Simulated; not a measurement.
Cubic perovskite BaZrO3, relaxed (plane waves) with several semilocal functionals. Each gives its own volume and its own bulk modulus:

```csv
level,V0 (Å³/atom),bulk modulus (GPa),ln V0,ln B0
PBEsol-D3(BJ),14.355,170.3,2.6641,5.1376
PBEsol,14.613,163.0,2.6819,5.0938
r²SCAN+rVV10,14.748,167.5,2.6911,5.1210
rVV10,15.229,153.1,2.7232,5.0311
revPBE,15.372,141.2,2.7325,4.9502
BLYP,15.574,141.0,2.7456,4.9488
```

Question: Fit a straight line to ln B0 against ln V0. What does it predict for PBE-D3(BJ), whose volume is 14.848 Å³/atom?

Answer: With x = ln V0 and y = ln B0: means 2.70640 and 5.04708; Σ(Δx Δy) = -0.01275, Σ(Δx²) = 0.005124, so the slope is -2.49. At x = 2.6979 the line gives y = 5.04708 + (-2.49) × (2.6979 − 2.70640) = 5.0682, or 158.9 GPa. The run with PBE-D3(BJ) gives 155.4 GPa, -2.2 % from the line. The rows used scatter about it by up to 3.6 %, while the largest value lies 21 % above the smallest.

Measured: 189 GPa (measured, temperature not stated, not corrected to a static lattice; as tabulated in Sepliarsky et al. (2023), arXiv:2212.03924).

The program's density-functional and Hartree–Fock values are scalar-relativistic unless marked +SOC, with PAW data made under PBE.

The program is a first-principles code.
